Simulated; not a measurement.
**IrO2: uniaxial strain ε_zz = +2.77 %**

Base system: IrO2 in the rutile structure (space group P4_2/mnm, No. 136; a = 4.4877 Å, c = 3.1615 Å). Axes: x, y, z lie along a, b, c of the conventional cell.

One thing is altered: the cell is stretched by 2.77 % along z with no lateral relaxation; the atoms relax in the strained cell.

Method: r2SCAN (plane waves to 500 eV, PAW, no spin-orbit coupling). Settings: 11×11×15 k-points, 0.05 eV Fermi–Dirac smearing.

| quantity | base | changed | shift |
|---|---|---|---|
| volume per atom | 10.61 Å³ | 10.91 Å³ | +0.294 Å³ |
| space group | P4_2/mnm (No. 136) | P4_2/mnm (No. 136) | – |
| shortest interatomic distance | 1.958 Å | 1.971 Å | +0.013 Å |
| energy relative to the base (free energy F) | 0 meV/atom | +16 meV/atom | +16 meV/atom |
| pressure (mean of the normal stresses, compression positive) | 0.0 GPa | -9.2 GPa | -9.2 GPa |
| band gap | zero | zero | – |
| stress (xx, yy, zz, yz, xz, xy; compression positive) (rough) | – | (-5.1, -5.1, -17.5, 0.0, 0.0, 0.0) GPa | – |

Cost of the whole job for the changed cell (relaxation, final SCF and bands): about 4 core-minutes (a rough figure).

Without a gap, meshes like the base's 11×11×15 leave anisotropic stresses uncertain by several tenths of a GPa, and small strain energies with them. Whether these cells are dynamically stable was not tested. No Hubbard U is applied, and correlation can decide whether such a compound is a metal. The final runs are not spin-polarised.

The program is a first-principles code.
